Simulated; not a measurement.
Cubic perovskite BaHfO3 was calculated with r²SCAN+SOC (PAW).

Run with plane-wave cutoff 560 eV, 8×8×8 k mesh, Fermi–Dirac smearing 0.01 eV, PAW data made under PBE.

Computed points:

| V (Å³/atom) | E − E_lowest (meV/atom) | P (GPa) |
|---|---|---|
| 13.689 | 31.27 | 12.12 |
| 13.980 | 13.39 | 7.64 |
| 14.271 | 3.23 | 3.61 |
| 14.562 | 0.00 | 0.00 |
| 14.854 | 3.00 | -3.25 |
| 15.145 | 11.60 | -6.16 |
| 15.436 | 25.23 | -8.78 |

Question: Estimate the bulk modulus and its pressure derivative from these points.

Answer: V0 = 14.563 Å³/atom, B0 = 171 GPa, B′ = 4.3 (fit to the energies at full precision).

Measured, for comparison: equilibrium volume per atom 14.51 Å³/atom (room temperature, not corrected to a static lattice; as tabulated in Zhao et al. (2008), arXiv:0809.3506). Computed less measured: equilibrium volume per atom +0.3 %.

Note: the relaxation could not lower the start's symmetry, so the cell can be a saddle point above a distorted one.

The computed numbers hold no vibrational or temperature effects.

The program is an electronic-structure code.
